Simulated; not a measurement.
Base system: TiN in the rock salt structure (space group Fm-3m, No. 225; relaxed with 0.1 eV smearing).

```xyz
2
Lattice="0.0000 2.1238 2.1238 2.1238 0.0000 2.1238 2.1238 2.1238 0.0000" Properties=species:S:1:pos:R:3 pbc="T T T"
Ti     0.0000     0.0000     0.0000
N      2.1238     2.1238     2.1238
```

Cartesian axes are those of the cell as printed.

Method: PBE, no spin-orbit coupling.

Before the change:

- Volume per atom = 9.58 Å³
- Pressure = 0.0 GPa

Perturbation: tensile biaxial strain of 3.32 % in the plane normal to [110], as in epitaxy on a mismatched substrate; the out-of-plane cell vector and the atoms relax.

Question: How does this affect the energy relative to the base?

Answer: The energy rises by 35 meV/atom.

Question: What happens to the volume per atom?

Answer: The volume per atom increases by 0.46 Å³ to 10.04 Å³.

Question: Estimate the effect on the pressure.

Answer: The pressure (mean of the normal stresses, compression positive) goes from zero to -11.3 GPa.

A biaxial case was relaxed in a doubled cell and then solved in the primitive one. No phonon test of stability was made. The base started in Pnma and relaxed to Fm-3m at this level. All final runs are without spin polarisation. An odd electron count without spin: TiN.
